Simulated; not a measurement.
A set of cells, compared by their Bader charge of Sn.

Cell A: a supercell of 64 sites of MgO (rock salt, Fm-3m) with one empty Mg site amid 6 O; Sn on a Mg site (6 O at 2.04–2.12 Å); the closest two of these centres are 2.9 Å apart; spin state with PBE: run without spin, k-point mesh 3×3×3.
```yaml
crystal:
  lattice:
    - [8.50715, 0.00000, 0.00000]
    - [0.00000, 8.50715, 0.00000]
    - [0.00000, 0.00000, 8.50715]
  atoms:
    - { symbol: Mg, position: [0.00170, 0.00000, 0.00170] }
    - { symbol: Mg, position: [0.00771, 0.25644, 0.24881] }
    - { symbol: Mg, position: [0.24788, 0.00000, 0.24788] }
    - { symbol: Mg, position: [0.24881, 0.25644, 0.00771] }
    - { symbol: O, position: [0.25080, 0.00000, 0.99720] }
    - { symbol: O, position: [0.25184, 0.23478, 0.25184] }
    - { symbol: O, position: [0.99720, 0.00000, 0.25080] }
    - { symbol: O, position: [0.99998, 0.25098, 0.99998] }
    - { symbol: Mg, position: [0.00105, 0.00000, 0.49830] }
    - { symbol: Mg, position: [0.00157, 0.25052, 0.75141] }
    - { symbol: Mg, position: [0.24826, 0.00000, 0.75195] }
    - { symbol: Mg, position: [0.24369, 0.24689, 0.49417] }
    - { symbol: O, position: [0.25131, 0.00000, 0.50344] }
    - { symbol: O, position: [0.25099, 0.24859, 0.74786] }
    - { symbol: O, position: [0.99871, 0.00000, 0.74928] }
    - { symbol: O, position: [0.99976, 0.25154, 0.50016] }
    - { symbol: Mg, position: [0.00925, 0.50000, 0.00925] }
    - { symbol: Mg, position: [0.00771, 0.74356, 0.24881] }
    - { symbol: Mg, position: [0.24881, 0.74356, 0.00771] }
    - { symbol: O, position: [0.25202, 0.50000, 0.98556] }
    - { symbol: O, position: [0.25184, 0.76522, 0.25184] }
    - { symbol: O, position: [0.98556, 0.50000, 0.25202] }
    - { symbol: O, position: [0.99998, 0.74902, 0.99998] }
    - { symbol: Mg, position: [0.00688, 0.50000, 0.49129] }
    - { symbol: Mg, position: [0.00157, 0.74948, 0.75141] }
    - { symbol: Mg, position: [0.24320, 0.50000, 0.75401] }
    - { symbol: Mg, position: [0.24369, 0.75311, 0.49417] }
    - { symbol: O, position: [0.25403, 0.50000, 0.51437] }
    - { symbol: O, position: [0.25099, 0.75141, 0.74786] }
    - { symbol: O, position: [0.99795, 0.50000, 0.74622] }
    - { symbol: O, position: [0.99976, 0.74846, 0.50016] }
    - { symbol: Mg, position: [0.49830, 0.00000, 0.00105] }
    - { symbol: Mg, position: [0.49417, 0.24689, 0.24369] }
    - { symbol: Mg, position: [0.75195, 0.00000, 0.24826] }
    - { symbol: Mg, position: [0.75141, 0.25052, 0.00157] }
    - { symbol: O, position: [0.74928, 0.00000, 0.99871] }
    - { symbol: O, position: [0.74786, 0.24859, 0.25099] }
    - { symbol: O, position: [0.50344, 0.00000, 0.25131] }
    - { symbol: O, position: [0.50016, 0.25154, 0.99976] }
    - { symbol: Mg, position: [0.49855, 0.00000, 0.49855] }
    - { symbol: Mg, position: [0.49821, 0.24548, 0.75609] }
    - { symbol: Mg, position: [0.75137, 0.00000, 0.75137] }
    - { symbol: Mg, position: [0.75609, 0.24548, 0.49821] }
    - { symbol: O, position: [0.74827, 0.00000, 0.50118] }
    - { symbol: O, position: [0.74878, 0.25010, 0.74878] }
    - { symbol: O, position: [0.50118, 0.00000, 0.74827] }
    - { symbol: O, position: [0.49987, 0.25290, 0.49987] }
    - { symbol: Mg, position: [0.49129, 0.50000, 0.00688] }
    - { symbol: Mg, position: [0.49417, 0.75311, 0.24369] }
    - { symbol: Mg, position: [0.75401, 0.50000, 0.24320] }
    - { symbol: Mg, position: [0.75141, 0.74948, 0.00157] }
    - { symbol: O, position: [0.74622, 0.50000, 0.99795] }
    - { symbol: O, position: [0.74786, 0.75141, 0.25099] }
    - { symbol: O, position: [0.51437, 0.50000, 0.25403] }
    - { symbol: O, position: [0.50016, 0.74846, 0.99976] }
    - { symbol: Sn, position: [0.49347, 0.50000, 0.49347] }
    - { symbol: Mg, position: [0.49821, 0.75452, 0.75609] }
    - { symbol: Mg, position: [0.75549, 0.50000, 0.75549] }
    - { symbol: Mg, position: [0.75609, 0.75452, 0.49821] }
    - { symbol: O, position: [0.74277, 0.50000, 0.50246] }
    - { symbol: O, position: [0.74878, 0.74990, 0.74878] }
    - { symbol: O, position: [0.50246, 0.50000, 0.74277] }
    - { symbol: O, position: [0.49987, 0.74710, 0.49987] }
```

Cell B: a supercell of 64 sites of MgO (rock salt, Fm-3m) with one empty O site amid 5 Mg and the Sn; Sn on a Mg site (4 O at 2.31 Å, a fifth farther off, opposite the empty site); the closest two of these centres are 1.9 Å apart; spin state with PBE: run without spin, k-point mesh 3×3×3.
```xyz
63
Lattice="8.5071 0.0000 0.0000 0.0000 8.5071 0.0000 0.0000 0.0000 8.5071" Properties=species:S:1:pos:R:3 pbc="T T T"
Mg    -0.0078     0.0000     0.0000
Mg    -0.0023     2.1269     2.1269
Mg     2.1235     0.0000     2.1139
Mg     2.1235     2.1139     0.0000
O      2.1183     0.0000     0.0000
O      2.1316     2.1262     2.1262
O      0.0005     0.0000     2.1193
O      0.0005     2.1193     0.0000
Mg    -0.0206     0.0000     4.2536
Mg    -0.0023     2.1269     6.3803
Mg     2.1235     0.0000     6.3932
Mg     2.0927     2.0303     4.2536
O      2.0946     0.0000     4.2536
O      2.1316     2.1262     6.3810
O      0.0005     0.0000     6.3879
O      0.0179     2.0957     4.2536
Mg    -0.0206     4.2536     0.0000
Mg    -0.0023     6.3803     2.1269
Mg     2.0927     4.2536     2.0303
Mg     2.1235     6.3932     0.0000
O      2.0946     4.2536     0.0000
O      2.1316     6.3810     2.1262
O      0.0179     4.2536     2.0957
O      0.0005     6.3879     0.0000
Mg     0.0762     4.2536     4.2536
Mg    -0.0023     6.3803     6.3803
Mg     2.0927     4.2536     6.4769
Mg     2.0927     6.4769     4.2536
O      2.1316     6.3810     6.3810
O      0.0179     4.2536     6.4114
O      0.0179     6.4114     4.2536
Mg     4.2614     0.0000     0.0000
Mg     4.2574     2.0940     2.0940
Mg     6.3840     0.0000     2.1302
Mg     6.3840     2.1302     0.0000
O      6.3881     0.0000     0.0000
O      6.3753     2.1309     2.1309
O      4.2523     0.0000     2.0992
O      4.2523     2.0992     0.0000
Mg     4.2719     0.0000     4.2536
Mg     4.2574     2.0940     6.4132
Mg     6.3840     0.0000     6.3770
Mg     6.3973     2.1448     4.2536
O      6.4018     0.0000     4.2536
O      6.3753     2.1309     6.3763
O      4.2523     0.0000     6.4080
O      4.2329     1.9485     4.2536
Mg     4.2719     4.2536     0.0000
Mg     4.2574     6.4132     2.0940
Mg     6.3973     4.2536     2.1448
Mg     6.3840     6.3770     0.0000
O      6.4018     4.2536     0.0000
O      6.3753     6.3763     2.1309
O      4.2329     4.2536     1.9485
O      4.2523     6.4080     0.0000
Sn     4.0430     4.2536     4.2536
Mg     4.2574     6.4132     6.4132
Mg     6.3973     4.2536     6.3623
Mg     6.3973     6.3623     4.2536
O      6.6177     4.2536     4.2536
O      6.3753     6.3763     6.3763
O      4.2329     4.2536     6.5586
O      4.2329     6.5586     4.2536
```

Computed with an electronic-structure code (plane waves, PAW), the program's default PAW set, cutoff 420 eV. The structures are at rest with PBE, within the held lattices. Neutral cells; Fermi-Dirac smearing of at most 0.05 eV in the solids, energies taken to zero width. Larger cells are relaxed from a start prepared with the learned potential CHGNet, on a coarser mesh till forces fall under 0.03 eV/Å, which some starts already meet. No structure search was made; lower ones may exist. Spin-orbit coupling is left out. No correction for cell size. A dispersion term ran beside these levels; it doesn't touch the electrons. Electrons of density maxima off the nuclei are shared among the atoms. Mean over the atoms, with the range where they differ; positive means electrons lost.

Problem. What does PBE give for the Bader charge of Sn of each cell (e)?

Solution. 
```json
[
 {"cell": "A", "PBE": "2.35"},
 {"cell": "B", "PBE": "-0.01"}
]
```

With PBE the value of A exceeds that of B by 2.36 e.

The program is a code for electronic structure.
